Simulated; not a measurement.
SbTeI (C2/m, No. 12; cell taken from a computed entry), treated with HSE06+SOC (PAW).

Run with plane-wave cutoff 460 eV, 6×6×4 k mesh (along the axes of the cell as run), Fermi–Dirac smearing 0.01 eV, PAW data made under PBE.

Cell (relaxed with PBEsol):

```
ISbTe
1.0
    6.88226    -2.10296     0.08496
    6.88226     2.10296     0.08496
   -5.84940     0.00000     7.05308
Sb Te I
2 2 2
Cartesian
 -2.56433   0.00000   5.31180
 10.47946   0.00000   1.91121
  1.84031   0.00000   0.71143
  6.07481   0.00000   6.51157
  2.07047   0.00000   4.54152
  5.84466   0.00000   2.68148
```

Problem. What does this level give for the band gap, smallest direct gap on the k points sampled and direct gap at Γ?

Solution. 
* **band gap**: 1.06 eV (indirect)
* **smallest direct gap on the k points sampled**: 1.47 eV
* **direct gap at Γ**: 1.81 eV

Note: cell and atoms aren't relaxed at this level (largest force component 0.19 eV/Å, pressure 1.1 GPa); this cell isn't known to be the ambient phase, and symmetry holds it in the calculation.

Static lattice: no zero-point or thermal effects.
